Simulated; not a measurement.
A computed series for TaS2: response to strain

The parent structure is TaS$_{2}$ in the CdI2 type structure (space group P-3m1, No. 164; a = 3.277 Å, c = 5.587 Å; layered, stacked along the Cartesian z axis; relaxed with 0.1 eV smearing). Axes: x lies along a and z along c of the hexagonal cell.

Strains are applied to the cell and any free atomic positions relax; under biaxial strain the out-of-plane vector relaxes too.

Calculations: DFT with PBEsol-D3(BJ), PAW potentials and a 420 eV plane-wave cutoff, without spin-orbit coupling.

```tsv
biaxial strain, plane normal [001], relaxed out of plane (%)	out-of-plane strain (%)
0	0.00
0.62	-0.26
0.99	-0.42
2.56	?
4.09	-1.81
4.11	-1.82
```

Problem. Fit ε⊥ = −νε + γε² (strains in %) to the rows shown and predict the withheld row.

Solution. Least squares on the printed values gives ν = 0.42 (the biaxial Poisson response) and γ = -0.006 (largest residual 0.00 %); this predicts -1.11 %, and the run gives -1.11 %, in agreement.

Stability against distortions was not tested. The final runs are not spin-polarised. An odd electron count without spin: TaS2.
